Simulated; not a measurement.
# Defect calculation: Be interstitial in metastable zinc-blende GaN

Method: PBE, PAW (plane waves to 420 eV). The supercell holds 64 host sites (2×2×2 repeats of the unit cell), with a 2×2×2 shifted k-point sampling for the final energies. Site at the start: void with 4N nearest. Finite-size correction: monopole term and site-potential alignment. Dielectric constants: PBE linear response of the host. Host gap at this level: 1.54 eV. A cell of this size leaves errors of a few tenths of an eV. The semilocal functional narrows the gap, so deep levels can fall outside it. Spin–orbit coupling is left out. Each state is the lowest found from its start.

Formation energies E_f are given with the Fermi level at the valence-band maximum. Chemical conditions: Ga-rich (Δμ(Be) = -1.12 eV, bounded by Be3N2 (P6_3/mmc); only phases computed here count, gases as isolated molecules at 0 K); N-rich (Δμ(Be) = -1.71 eV, bounded by Be3N2 (P6_3/mmc); only phases computed here count, gases as isolated molecules at 0 K). Reference phases: Be: hcp Be.

The name describes the start; the neighbours show where the added atom ended.

```csv
charge,moment (μB),largest move off a lattice site (Å),neighbours of the added atom at the end (Å),image correction with alignment (eV),"E_f, Ga-rich (eV)","E_f, N-rich (eV)"
+2,not spin-polarised,0.15,"N 1.82, N 1.82, N 1.82, N 1.82",0.92,-0.10,0.49
+1*,fractional,0.16,"N 1.81, N 1.81, N 1.81, N 1.81",–,–,–
0*,not spin-polarised,0.16,"N 1.81, N 1.81, N 1.81, N 1.81",–,–,–
```

* At this level the carrier isn't localised at the defect: at charge +1 electrons occupy the conduction band; at charge 0 electrons occupy the conduction band. Such a state is shallow or no state of the defect, and this cell gives it no level.

No other site or start that was run ended lower by more than 0.1 eV.

Flagged in the runs: a doubtful potential alignment.
